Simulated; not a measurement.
Fluorite HgF2, treated with LDA (plane waves, PAW).

Numerical settings: plane-wave cutoff 520 eV, 10×10×10 k mesh, Fermi–Dirac smearing 0.01 eV, scalar-relativistic PAW data made under PBE.

Cell (relaxed at this level):

```
HgF2
1.0
    0.00000     2.72645     2.72645
    2.72645     0.00000     2.72645
    2.72645     2.72645     0.00000
Hg F
1 2
Direct
  0.00000   0.00000   0.00000
  0.25000   0.25000   0.25000
  0.75000   0.75000   0.75000
```

**Question.** What does this level give for the bulk modulus B0, band gap and pressure derivative B′ of the bulk modulus?

**Answer.** 
- bulk modulus B0: 119 GPa
- band gap: 0.69 eV
- pressure derivative B′ of the bulk modulus: 5.0

Spin–orbit coupling is not included.

The computed numbers hold no vibrational or temperature effects.

The result took about 15 core-seconds (a rough figure).
